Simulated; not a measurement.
Starting geometry of a relaxation of a model of amorphous Si17O40 on fcc Cu (111), as a machine-learned potential (CHGNet) left it. It is a model cell: composition and starting density were chosen by hand.

```
CELL_PARAMETERS angstrom
      7.70039     0.00000     0.00000
      0.00000     8.89165     0.00000
      0.00000     0.00000    21.38857
ATOMIC_POSITIONS crystal
  Cu 0.98943 0.17629 0.02662
  Cu 0.15106 0.42172 0.02606
  Cu 0.98456 0.68051 0.02261
  Cu 0.18477 0.92245 0.02618
  Cu 0.27758 0.22403 0.95545
  Cu 0.48002 0.40487 0.01795
  Cu 0.33033 0.66558 0.01753
  Cu 0.51034 0.90526 0.00921
  Cu 0.67657 0.16144 0.01696
  Cu 0.82405 0.41609 0.01990
  Cu 0.66182 0.66831 0.01663
  Cu 0.85558 0.92817 0.95205
  Cu 0.16312 0.08104 0.12210
  Cu 0.99369 0.33066 0.11883
  Cu 0.16831 0.58139 0.11735
  Cu 0.00245 0.83214 0.11856
  Cu 0.49376 0.07391 0.11224
  Cu 0.33012 0.32527 0.11365
  Cu 0.50040 0.57365 0.11173
  Cu 0.34030 0.82608 0.11312
  Cu 0.82878 0.07474 0.11727
  Cu 0.66376 0.32345 0.11392
  Cu 0.83508 0.58263 0.11490
  Cu 0.66994 0.82774 0.11024
  Cu 0.00447 0.98871 0.21888
  Cu 0.17305 0.24181 0.21680
  Cu 0.00513 0.49316 0.21446
  Cu 0.17392 0.74150 0.21351
  Cu 0.33658 0.98660 0.21362
  Cu 0.50278 0.23534 0.20948
  Cu 0.33729 0.48984 0.21297
  Cu 0.50584 0.73346 0.20971
  Cu 0.67023 0.98666 0.21168
  Cu 0.83742 0.23856 0.21416
  Cu 0.67588 0.48683 0.21050
  Cu 0.83705 0.74506 0.21463
  Cu 0.00847 0.15385 0.31161
  Cu 0.18525 0.40916 0.31043
  Cu 0.00421 0.65813 0.30800
  Cu 0.17600 0.90650 0.31164
  Cu 0.33953 0.14919 0.30816
  Cu 0.50946 0.40536 0.30419
  Cu 0.34143 0.65255 0.31033
  Cu 0.50907 0.89521 0.30535
  Cu 0.67558 0.15637 0.30608
  Cu 0.83600 0.40634 0.30897
  Cu 0.67282 0.65048 0.30642
  Cu 0.83807 0.90006 0.31434
  Si 0.93554 0.40643 0.45202
  Si 0.84802 0.93141 0.75247
  Si 0.70026 0.17705 0.67744
  Si 0.52261 0.22483 0.54587
  Si 0.97845 0.43446 0.64497
  Si 0.68491 0.17250 0.81119
  Si 0.34381 0.77982 0.44896
  Si 0.08449 0.52765 0.89726
  Si 0.14820 0.71486 0.70324
  Si 0.37564 0.63370 0.81098
  Si 0.13614 0.87936 0.57313
  Si 0.57998 0.87955 0.85115
  Si 0.87874 0.64925 0.53770
  Si 0.13141 0.22054 0.55429
  Si 0.58140 0.52557 0.48545
  Si 0.60948 0.05116 0.42724
  Si 0.69602 0.48298 0.87487
  O  0.60228 0.22160 0.74329
  O  0.87032 0.08069 0.79871
  O  0.49199 0.16772 0.38470
  O  0.88824 0.56131 0.87012
  O  0.99830 0.56678 0.48387
  O  0.51079 0.88719 0.43221
  O  0.09385 0.05647 0.58542
  O  0.05657 0.02815 0.96657
  O  0.21849 0.53137 0.83810
  O  0.02010 0.37420 0.38403
  O  0.02317 0.83262 0.74200
  O  0.77904 0.00498 0.68590
  O  0.33103 0.67733 0.73855
  O  0.54426 0.06047 0.84443
  O  0.09913 0.36142 0.93085
  O  0.66374 0.83617 0.91909
  O  0.05042 0.55138 0.69724
  O  0.54292 0.40754 0.54172
  O  0.32241 0.19926 0.52426
  O  0.56786 0.17830 0.61808
  O  0.55870 0.54408 0.82202
  O  0.72259 0.43230 0.44122
  O  0.72624 0.30574 0.85923
  O  0.99018 0.27039 0.50076
  O  0.63759 0.12290 0.49782
  O  0.85288 0.30302 0.67127
  O  0.20466 0.78338 0.39174
  O  0.13863 0.66031 0.94737
  O  0.68069 0.67226 0.51403
  O  0.39198 0.79484 0.84753
  O  0.86655 0.53783 0.59736
  O  0.27181 0.84149 0.51677
  O  0.13845 0.34995 0.60880
  O  0.79724 0.02510 0.39305
  O  0.70137 0.83081 0.78971
  O  0.19924 0.79295 0.63659
  O  0.94675 0.81477 0.55335
  O  0.45726 0.10945 0.98345
  O  0.40934 0.60030 0.45348
  O  0.62526 0.49810 0.94715
```

Calculation: PBE, scalar-relativistic without spin-orbit coupling (plane waves to 420 eV, PAW). Sampling: a 2×2×1 Γ-centred mesh; Fermi-Dirac width 0.1 eV; no spin polarisation. The cell may change along c alone.

Neighbours within Cu-Cu 2.90 Å, Cu-Si 2.67 Å, Cu-O 2.38 Å, Si-Si 2.60 Å, Si-O 1.90 Å, O-O 1.58 Å count as bonded. Two cations that share two anions don't count as bonded, nor two that share one unless they lie closer than Cu-Cu 2.82 Å, Cu-Si 2.60 Å, Si-Si 2.38 Å.

### Question
What does the relaxation do?

### Answer
The energy falls by 7 meV/atom in 9 steps, and the largest force component goes from 0.78 to 0.014 eV/Å. Self-consistency was reached. The volume changes by -0.2 %, to 1461.6 Å³ (the energy change holds a step of up to some meV/atom where a fresh plane-wave basis is taken at the new cell). Stress components of up to 1.4 GPa stay. Mean coordination at one set of cut-offs (metal atoms count anions alone where O, N, F or Cl are present; crystal and film together): Cu 0.46 to 0.54, Si 4.00 to 4.00, O 2.25 to 2.35.

### Question
How do the atoms move (Å, apart from the cell's own change and a common shift)?

### Answer

```csv
atom,dx,dy,dz
Cu8,-0.26,0.17,0.17
Cu11,-0.13,0.16,-0.23
O79,0.27,-0.08,0.09
Cu45,-0.19,0.17,0.08
O82,0.19,-0.17,-0.05
Cu41,-0.13,0.17,0.13
O102,0.14,-0.21,-0.04
O103,0.05,-0.03,-0.24
O84,0.10,-0.23,0.00
Cu37,-0.14,0.10,0.17
O91,0.16,-0.18,0.00
O100,0.19,-0.11,0.10
Cu9,-0.21,0.06,0.10
O89,0.10,-0.20,-0.08
Cu4,-0.22,0.08,0.01
Si54,0.21,-0.10,0.00
O88,0.22,-0.05,-0.06
O67,0.20,-0.11,-0.04
Cu38,-0.17,0.16,0.01
Si60,0.19,-0.08,0.09
Cu46,-0.14,0.18,0.04
O105,0.18,-0.13,0.02
O70,0.08,-0.21,-0.05
Cu32,-0.15,0.17,0.00
Cu42,-0.14,0.18,0.02
Cu29,-0.15,0.16,0.05
Cu31,-0.15,0.17,0.01
Si61,0.10,-0.19,-0.03
O75,-0.09,-0.18,-0.10
Cu30,-0.14,0.15,0.07
O81,0.14,-0.12,0.11
Cu25,-0.13,0.16,0.05
O73,0.05,0.19,-0.09
Si53,0.13,-0.17,-0.02
Si57,0.15,-0.15,-0.03
Cu47,-0.14,0.16,-0.03
Si62,0.08,-0.19,-0.05
O101,0.14,-0.15,-0.04
O76,0.12,-0.17,-0.04
O66,0.15,-0.15,0.01
Si51,0.14,-0.16,0.01
O71,0.19,-0.09,-0.01
O98,0.10,-0.17,-0.07
O96,0.10,-0.18,-0.01
Cu43,-0.14,0.15,0.02
Cu40,-0.15,0.10,0.10
Cu44,-0.14,0.15,0.02
Si50,0.15,-0.14,0.02
Cu20,-0.16,0.11,0.06
Cu39,-0.16,0.13,-0.03
Si59,0.11,-0.17,-0.04
Cu34,-0.13,0.14,0.07
O77,0.09,-0.18,0.01
O99,0.01,0.17,-0.11
Cu35,-0.14,0.14,-0.01
Si49,0.03,-0.19,-0.03
O94,0.10,-0.17,-0.01
Cu36,-0.13,0.14,-0.04
Cu48,-0.15,0.12,-0.01
Cu28,-0.15,0.13,0.01
Cu23,-0.15,0.13,-0.02
Cu26,-0.15,0.11,0.04
Cu33,-0.13,0.14,0.02
O92,0.18,0.00,-0.06
Cu17,-0.10,0.12,0.11
O72,0.05,-0.18,-0.04
Cu27,-0.15,0.12,-0.03
O95,0.18,-0.05,0.03
O87,0.03,-0.18,0.00
Cu19,-0.10,0.15,-0.04
Cu22,-0.13,0.12,0.03
O97,0.13,-0.12,-0.03
Cu16,-0.14,0.12,0.01
Cu18,-0.10,0.14,0.06
O85,0.14,-0.11,0.00
Si55,0.16,-0.07,-0.03
Cu15,-0.14,0.09,-0.03
Cu21,-0.10,0.14,0.04
Cu7,-0.14,0.09,-0.02
O78,0.15,-0.08,0.01
O104,0.12,-0.08,-0.07
Si65,0.14,-0.08,-0.01
O68,-0.11,-0.11,0.05
Cu1,-0.16,0.01,-0.04
Cu13,-0.11,0.12,-0.02
Cu6,-0.08,0.12,-0.07
Cu24,-0.11,0.11,-0.02
Cu14,-0.12,0.10,0.00
Si63,0.06,-0.13,-0.01
Si52,0.07,-0.12,0.02
Si58,0.13,-0.03,0.03
O86,0.10,-0.09,0.04
Cu12,0.12,0.05,-0.02
Cu10,-0.10,0.08,0.02
O90,0.10,-0.06,0.00
O83,-0.02,-0.12,-0.01
O80,0.07,0.07,0.04
O74,0.09,0.04,0.03
Cu3,-0.07,0.06,-0.03
O69,0.09,0.00,-0.03
Si56,0.08,0.05,0.01
O93,-0.02,0.08,0.01
Cu2,-0.07,0.00,-0.03
Cu5,0.03,0.04,-0.04
Si64,0.04,-0.02,0.00
```
